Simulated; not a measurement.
A geometry from early in the relaxation of CH3 on the 1x1 (0001) surface of hexagonal WC (cut with top plane W), one in a 2x2 cell, started at the site 'bridge W-W (span 2.9 Å)'.

Host crystal: hexagonal WC, a metal or without a clear band gap (PBE).

```yaml
crystal:
  lattice:
    - [5.84411, 0.00000, 0.00000]
    - [-2.92206, 5.06115, 0.00000]
    - [0.00000, 0.00000, 28.00000]
  atoms:
    - { symbol: W, position: [0.00000, 0.00000, 0.34912] }
    - { symbol: W, position: [0.00000, 0.50000, 0.34912] }
    - { symbol: W, position: [0.50000, 0.00000, 0.34912] }
    - { symbol: W, position: [0.50000, 0.50000, 0.34912] }
    - { symbol: C, position: [0.33333, 0.16667, 0.39763] }
    - { symbol: C, position: [0.33333, 0.66667, 0.39763] }
    - { symbol: C, position: [0.83333, 0.16667, 0.39763] }
    - { symbol: C, position: [0.83333, 0.66667, 0.39763] }
    - { symbol: W, position: [0.00000, 0.00000, 0.44911] }
    - { symbol: W, position: [0.00000, 0.50000, 0.44911] }
    - { symbol: W, position: [0.50000, 0.00000, 0.44911] }
    - { symbol: W, position: [0.50000, 0.50000, 0.44911] }
    - { symbol: C, position: [0.33333, 0.16667, 0.50000] }
    - { symbol: C, position: [0.33333, 0.66667, 0.50000] }
    - { symbol: C, position: [0.83333, 0.16667, 0.50000] }
    - { symbol: C, position: [0.83333, 0.66667, 0.50000] }
    - { symbol: W, position: [0.00000, 0.00000, 0.55089] }
    - { symbol: W, position: [0.00000, 0.50000, 0.55089] }
    - { symbol: W, position: [0.50000, 0.00000, 0.55089] }
    - { symbol: W, position: [0.50000, 0.50000, 0.55089] }
    - { symbol: C, position: [0.33333, 0.16667, 0.60237] }
    - { symbol: C, position: [0.33333, 0.66667, 0.60237] }
    - { symbol: C, position: [0.83333, 0.16667, 0.60237] }
    - { symbol: C, position: [0.83333, 0.66667, 0.60237] }
    - { symbol: W, position: [0.00000, 0.00000, 0.65088] }
    - { symbol: W, position: [0.00000, 0.50000, 0.65088] }
    - { symbol: W, position: [0.50000, 0.00000, 0.65088] }
    - { symbol: W, position: [0.50000, 0.50000, 0.65088] }
    - { symbol: C, position: [0.50000, 0.25000, 0.71945] }
    - { symbol: H, position: [0.67625, 0.25000, 0.73267] }
    - { symbol: H, position: [0.50000, 0.42625, 0.73267] }
    - { symbol: H, position: [0.32375, 0.07375, 0.73267] }
```

Model: 32-atom slab, 8.4 Å thick at the start under the adsorbate (thin: gaps and levels are the slab's own), 6x6x1 mesh, Fermi-Dirac 0.1 eV, dipole correction, one frame; no symmetry held; no spin, no spin-orbit, no U, no dispersion correction.

Problem. Which of the free atoms feel forces over three tenths of the largest in PBE, and what are they? Held atoms (counted from 1): 1, 2, 3, 4, 5, 6, 7, 8, 9, 10, 11, 12.

Solution. 

```json
[
 {"atom": "C29", "Fx (eV/Å)": "0.18", "Fy": "-0.56", "Fz": "-0.92"},
 {"atom": "W25", "Fx (eV/Å)": "-0.53", "Fy": "-0.19", "Fz": "-0.37"},
 {"atom": "W28", "Fx (eV/Å)": "0.19", "Fy": "0.33", "Fz": "0.54"},
 {"atom": "W27", "Fx (eV/Å)": "0.53", "Fy": "0.09", "Fz": "0.31"},
 {"atom": "H31", "Fx (eV/Å)": "-0.28", "Fy": "0.41", "Fz": "0.19"},
 {"atom": "W26", "Fx (eV/Å)": "0.18", "Fy": "0.02", "Fz": "-0.47"},
 {"atom": "H32", "Fx (eV/Å)": "-0.19", "Fy": "-0.06", "Fz": "0.42"},
 {"atom": "H30", "Fx (eV/Å)": "0.15", "Fy": "0.14", "Fz": "0.37"}
]
```
